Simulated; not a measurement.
Starting structure for a constructed model of the (111)A surface of zinc-blende ZnSe, Zn-terminated, 2x2 Si adatom at H3 (bottom of the slab: 2 H on 4 bottom sites).

```xyz
35
Lattice="8.1098 0.0000 0.0000 -4.0549 7.0233 0.0000 0.0000 0.0000 29.5000" Properties=species:S:1:pos:R:3 pbc="T T T"
Se     0.0000     0.0000     9.7077
Se     4.0549     0.0000     9.7077
Se    -2.0275     3.5117     9.7077
Se     2.0275     3.5117     9.7077
Zn     2.0275     1.1706    10.5354
Zn     6.0824     1.1706    10.5354
Zn     0.0000     4.6822    10.5354
Zn     4.0549     4.6822    10.5354
Se     2.0275     1.1706    13.0185
Se     6.0824     1.1706    13.0185
Se     0.0000     4.6822    13.0185
Se     4.0549     4.6822    13.0185
Zn     0.0000     2.3411    13.8462
Zn     4.0549     2.3411    13.8462
Zn    -2.0275     5.8528    13.8462
Zn     2.0275     5.8528    13.8462
Se     0.0000     2.3411    16.3293
Se     4.0549     2.3411    16.3293
Se    -2.0275     5.8528    16.3293
Se     2.0275     5.8528    16.3293
Zn     0.0000     0.0000    17.1570
Zn     4.0549     0.0000    17.1570
Zn    -2.0275     3.5117    17.1570
Zn     2.0275     3.5117    17.1570
Se     0.0000     0.0000    19.6402
Se     4.0549     0.0000    19.6402
Se    -2.0275     3.5117    19.6402
Se     2.0275     3.5117    19.6402
Zn     2.0275     1.1706    20.4679
Zn     6.0824     1.1706    20.4679
Zn     0.0000     4.6822    20.4679
Zn     4.0549     4.6822    20.4679
H      0.0000     0.0000     8.1377
H      2.0275     3.5117     8.1377
Si     0.0000     2.3411    21.3623
```

The numbers are results of PBE (plane waves to 420 eV, PAW), not measurements.

Model: 35-atom slab, 13.2 Å thick at the start with caps and adatoms (thin: gaps and levels are the slab's own), 3x3x1 mesh, Fermi-Dirac 0.025 eV, dipole correction, 8 atoms held, the rest relaxed; held to the start's symmetry, so lower structures may exist; no spin, no spin-orbit, no U. Held atoms (counted from 1): 9, 10, 11, 12, 13, 14, 15, 16.

### Question
Which atoms move most when this structure relaxes, how far, and what energy is gained?

### Answer
the energy falls by 2.31 eV. In PBE it lies 0.13 eV a 1x1 cell over the lowest computed structure of the same composition (2x2 Si adatom at T4). Moves over a fifth of the largest (Å, atoms counted from 1):

| atom | Δx | Δy | Δz |
|---|---|---|---|
| Zn32 | 0.00 | 0.00 | -0.70 |
| Si35 | 0.00 | 0.00 | 0.52 |
| Se26 | 0.00 | 0.00 | 0.46 |
| Zn29 | -0.10 | 0.06 | 0.32 |
| Zn30 | 0.10 | 0.06 | 0.32 |
| Zn31 | 0.00 | -0.11 | 0.32 |
| H33 | 0.06 | -0.04 | 0.34 |
| H34 | 0.06 | -0.03 | 0.34 |
| Zn22 | 0.00 | 0.00 | 0.27 |
| Zn6 | -0.23 | 0.13 | 0.00 |
| Zn7 | -0.22 | 0.13 | 0.00 |
| Se1 | -0.02 | 0.01 | 0.24 |
| Se4 | -0.02 | 0.01 | 0.24 |
| Se2 | 0.02 | -0.01 | -0.23 |
| Se3 | 0.02 | -0.01 | -0.22 |
| Zn5 | 0.19 | -0.11 | 0.01 |
| Zn8 | 0.18 | -0.11 | 0.00 |

Path of the relaxation:

```json
[
 {"step": "1", "E − E_final (eV)": "2.314"},
 {"step": "2", "E − E_final (eV)": "1.133"},
 {"step": "3", "E − E_final (eV)": "0.470"},
 {"step": "4", "E − E_final (eV)": "0.127"},
 {"step": "5", "E − E_final (eV)": "0.004"},
 {"step": "6", "E − E_final (eV)": "0.001"},
 {"step": "7", "E − E_final (eV)": "0.000"}
]
```
